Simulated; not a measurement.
## Step by step: formation energy of HC24 (P1) from the elements

This concerns the formation energy of HC24 (P1) from the elements. Reaction: 24 C (graphite) + 1/2 H2 (gas) → HC24 (P1). Negative: the products are lower in energy. The value is per atom of the solid.

HC24 (P1), 25 atoms in the cell; this is a structure built by hand that this text hasn't matched to a measured one. It was run without spin polarisation; its electron count is odd, so a magnetic state, which wasn't tried, may lie lower. Conventional cell: a = 4.9400 Å, b = 6.5353 Å, c = 6.8255 Å, α = 89.84°, β = 89.99°, γ = 79.09°.

Setting: static, neutral cells (PAW) whose structures rest at the PBE+D3(BJ) level. The program runs with its default PAW set. Larger cells are relaxed from a start prepared with the learned potential CHGNet, on a coarser mesh till forces fall under 0.03 eV/Å, which some starts already meet.

Total energies of the cells in eV, at zero smearing width. They compare only within one column; the weights balance every element.

| cell | atoms | weight | PBE+D3(BJ) |
|---|---|---|---|
| HC24 (P1) | 25 | +2 | -6040.37940 |
| C (graphite) | 4 | −12 | -1004.33912 |
| H2 (gas) | 2 | −1 | -31.74691 |

PBE+D3(BJ): 2 × (-6040.37940) − 12 × (-1004.33912) − (-31.74691) = 3.058 eV; dividing by 50 atoms gives 0.06 eV/atom.

What follows from the PBE+D3(BJ) value: A formula unit of HC24 has 25 atoms, so it forms with 0.0612 × 25 = 1.530 eV, or 147.6 kJ/mol at 96.485 kJ/mol per eV.
